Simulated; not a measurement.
# H on the 1x1 (111) surface of rock-salt TiN (cut with top plane N), one in a 2x2 cell, started at the site 'top N'

Host crystal: rock-salt TiN, a metal or without a clear band gap (PBE).

Computed with r2SCAN, at the PBE geometry (plane waves to 500 eV, PAW).

Set-up: 29 atoms, 6.9 Å thick at the start under the adsorbate (thin: gaps and levels are the slab's own); mesh 5x5x1; 0.1 eV smearing; dipole correction on; single point; on the structure that PBE left under its start's symmetry; no spin, no spin-orbit, no U, no dispersion correction. At the end it is bonded to N. In PBE it is, or lies within 0.03 eV of, the lowest of the starts that converged; the order may differ at this level.

- adsorption energy against ½ H2(g) at the same level: -1.02 eV
- work function of the top face: 5.20 eV
- change of the step from the bottom to the top vacuum level, against the clean slab: -1.61 eV
- height of the binding atom over the mean of the host atoms within 0.3 Å of the top one: 108.6 pm
- nearest host atoms of the binding atom: N at 1.03 Å, Ti at 2.64 Å, Ti at 2.64 Å
- cost: about 110 core-seconds (a rough figure)

A negative adsorption energy means that the adsorbate is more stable on the surface than in its reference.
